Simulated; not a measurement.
Take Hf in the hcp (Mg type) structure (space group P6_3/mmc, No. 194) as the base.

```cif
data_Hf2
_chemical_formula_sum 'Hf2'
_space_group_name_H-M_alt 'P63/mmc'
_space_group_IT_number 194
_space_group_name_Hall '-P 6c 2c'
_cell_length_a 3.19791
_cell_length_b 3.19791
_cell_length_c 5.04735
_cell_angle_alpha 90.000
_cell_angle_beta 90.000
_cell_angle_gamma 120.000
loop_
_atom_site_label
_atom_site_type_symbol
_atom_site_symmetry_multiplicity
_atom_site_Wyckoff_symbol
_atom_site_fract_x
_atom_site_fract_y
_atom_site_fract_z
_atom_site_occupancy
Hf1 Hf 2 d 0.66667 0.33333 0.25000 1
```

Method: r2SCAN, spin-orbit coupling left out.

One change was made to it. Results:

| quantity | base | after |
|---|---|---|
| lattice parameter a | 3.198 Å | 2.936 Å |
| space group | P6_3/mmc (No. 194) | P6_3/mmc (No. 194) |

What was done to the base?
A. Hf → Ti
B. Hf → Ta
C. Hf → V
D. Hf → Ca

A, Hf → Ti. For comparison, the lattice parameter a in the other runs: Hf → Ta gives 2.887 Å; Hf → Ca gives 3.936 Å; Hf → V gives 2.598 Å.

Relaxations started from symmetric cells, and stability against distortions was not tested. For Ta and V in this form, whether it has been made was not checked. Starting moments died away, wholly or in part, for Hf → V; another magnetic solution may exist. All final runs are without spin polarisation. Ta and V changed shape or symmetry markedly on relaxing and may have left the parent's structure type. This is not the structure that Ta has at room temperature and ambient pressure. This is not the structure that Ca has at room temperature and ambient pressure. This is not the structure that V has at room temperature and ambient pressure.
